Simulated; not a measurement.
## A computed series for MgF2: response to strain

The parent structure is MgF₂ (space group Pa-3, No. 205; a = 4.954 Å; a cell from a computed database, its experimental status unchecked). Axes: x, y, z lie along the cube axes.

Strains are applied to the cell and any free atomic positions relax; under biaxial strain the out-of-plane vector relaxes too.

Level of theory: plane-wave PAW DFT at the PBEsol level (unnamed code 420 eV), no spin-orbit coupling.

Notes on the quantities. pressure: mean of the normal stresses, compression positive; energy relative to the base: free energy F.

| variant | electron mass | pressure | energy relative to the base | band gap | volume per atom |
|---|---|---|---|---|---|
| base | 0.50 mₑ (at Γ) | 0.00 GPa | 0 meV/atom | 6.82 eV | 10.13 Å³ |
| biaxial strain +2.11 %, plane normal [001], relaxed out of plane | 0.49 mₑ (at Γ) | -2.70 GPa | +5.5 meV/atom | 6.54 eV | 10.40 Å³ |
| biaxial strain +0.45 %, plane normal [111], relaxed out of plane | 0.49 mₑ (at Γ) | -0.59 GPa | +0.2 meV/atom | 6.76 eV | 10.19 Å³ |
| uniaxial strain ε_zz = −5.44 % | – | 6.83 GPa | +19 meV/atom | 7.06 eV | 9.58 Å³ |
| uniaxial strain ε_zz = −0.92 % | 0.50 mₑ (at Γ) | 1.02 GPa | +0.5 meV/atom | 6.87 eV | 10.04 Å³ |

Masses are band curvatures over ±0.01 Å⁻¹ around the edge. Stability against distortions was not tested.
